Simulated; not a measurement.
**PBE against other levels and measurement: 1T (CdI2-type) MgI2**

Programs: an electronic-structure code.

```json
[
 {"property": "lattice constant a (Å)", "PBE": "4.206", "LDA": "4.075", "PBEsol": "4.129", "r²SCAN": "4.186", "reference": "4.14*", "PBE less reference": "+1.59 %"},
 {"property": "lattice parameter c (Å)", "PBE": "7.815", "LDA": "6.694", "PBEsol": "7.026", "r²SCAN": "7.170", "reference": "6.88*", "PBE less reference": "+13.6 %"},
 {"property": "bulk modulus (GPa)", "PBE": "1.83", "LDA": "17.5", "PBEsol": "7.57", "r²SCAN": "8.47", "reference": "–", "PBE less reference": "–"},
 {"property": "cohesive energy (eV/atom)", "PBE": "2.44", "LDA": "2.92", "PBEsol": "2.68", "r²SCAN": "2.64", "reference": "2.52 ± 0.03", "PBE less reference": "not scored"},
 {"property": "band gap (eV), at the measured cell, all with SOC", "PBE": "3.16 (indirect)", "LDA": "2.98", "PBEsol": "3.10", "r²SCAN": "3.78", "reference": "–", "PBE less reference": "–"},
 {"property": "electronic dielectric constant ε∞", "PBE": "3.64", "LDA": "4.60", "PBEsol": "4.25", "r²SCAN": "3.74", "reference": "–", "PBE less reference": "–"},
 {"property": "dielectric constant ε0 (ions relaxed)", "PBE": "6.84", "LDA": "7.65", "PBEsol": "7.28", "r²SCAN": "6.99", "reference": "–", "PBE less reference": "–"},
 {"property": "elastic constant C11 (GPa)", "PBE": "36.8", "LDA": "51.5", "PBEsol": "44.2", "r²SCAN": "45.6", "reference": "–", "PBE less reference": "–"},
 {"property": "elastic constant C33 (GPa)", "PBE": "1.87", "LDA": "23.7", "PBEsol": "8.88", "r²SCAN": "10.2", "reference": "–", "PBE less reference": "–"},
 {"property": "elastic constant C44 (GPa)", "PBE": "0.28", "LDA": "6.25", "PBEsol": "2.59", "r²SCAN": "2.61", "reference": "–", "PBE less reference": "–"},
 {"property": "Voigt–Reuss–Hill bulk modulus (GPa)", "PBE": "6.37", "LDA": "19.3", "PBEsol": "11.1", "r²SCAN": "11.9", "reference": "–", "PBE less reference": "–"},
 {"property": "polycrystal shear modulus (GPa)", "PBE": "3.82", "LDA": "11.0", "PBEsol": "7.10", "r²SCAN": "7.30", "reference": "–", "PBE less reference": "–"},
 {"property": "formation enthalpy (eV/atom)", "PBE": "-1.068", "LDA": "-1.072", "PBEsol": "-1.067", "r²SCAN": "-1.230", "reference": "-1.268 ± 0.02*", "PBE less reference": "+0.200 eV/atom"},
 {"property": "interlayer binding energy (meV/Å²)", "PBE": "0.5", "LDA": "7.4", "PBEsol": "1.6", "r²SCAN": "2.6", "reference": "–", "PBE less reference": "–"},
 {"property": "Γ–Γ gap (eV), at the measured cell, all with SOC", "PBE": "3.38", "LDA": "3.08", "PBEsol": "3.25", "r²SCAN": "4.20", "reference": "–", "PBE less reference": "–"}
]
```

PBE is well off the measurement for the lattice constant a (+1.59 %); lattice parameter c (+13.6 %); formation enthalpy (+0.200 eV/atom, at least halved by r²SCAN). Where no measured value is used, PBE differs from r²SCAN by -78 % in the bulk modulus; from r²SCAN by -0.62 eV in the band gap; from r²SCAN by -2.7 % in the high-frequency dielectric constant; from r²SCAN by -2.1 % in the static dielectric constant; from r²SCAN by -19.3 % in the elastic constant C11; from r²SCAN by -82 % in the elastic constant C33; from r²SCAN by -89 % in the elastic constant C44; from r²SCAN by -46 % in the Voigt–Reuss–Hill bulk modulus; from r²SCAN by -48 % in the Voigt–Reuss–Hill shear modulus; from r²SCAN by -81 % in the interlayer binding energy; from r²SCAN by -0.82 eV in the direct gap at Γ.

A star marks values at room or unstated temperature without corrections; heat and zero-point motion as a rule enlarge cells and lower moduli and gaps.

Called well off beyond 0.150 eV/atom for the formation enthalpy (bounds picked here from the quality of each reference); against an uncorrected reference the lattice constant a is called beyond 0.5 % where a correction would as a rule widen the miss, else beyond 3 %; against an uncorrected reference the lattice parameter c is called beyond 1 % where a correction would as a rule widen the miss, else beyond 3 %.

Not scored: cohesive energy (spin–orbit coupling left out).

Free atoms are spin-polarised, in the lowest state found; at levels without +SOC their spin–orbit coupling is left out.

Spin–orbit coupling is included in the two gap rows only; it is left out of all other computed values, though iodine is heavy, and its size there isn't shown.

Differences are worked out from the printed values.

The references are measured values: lattice constant a temperature unstated, unchecked, lattice parameter c temperature unstated, unchecked, cohesive energy derived from tabulated measurements, formation enthalpy room temperature, unchecked.

Unless a row names a cell, each level is at its own relaxed cell.

Density-functional gaps are differences of (generalised) Kohn–Sham levels.

Caveats: LDA has no dispersion term either, though it tends to give short spacings of layers, chains or molecules (LDA); for a layered or molecular solid the relaxed cell lies over 5 % above the published volume, where the minimum can be shallow (PBE, r²SCAN); the cell comes from a level without a dispersion term, which matters for the spacing of layers, chains or molecules (PBE, PBEsol, r²SCAN). The program's density-functional and Hartree–Fock values are scalar-relativistic unless marked +SOC, with PAW data made under PBE.

References as tabulated in Crystal Structures 1, 239 (1963); Wang et al. (2021), doi:10.1038/s41598-021-94550-5. Worked out here from the CRC Handbook's enthalpies at 298 K, with a Debye model for the thermal and zero-point parts: MgI2.
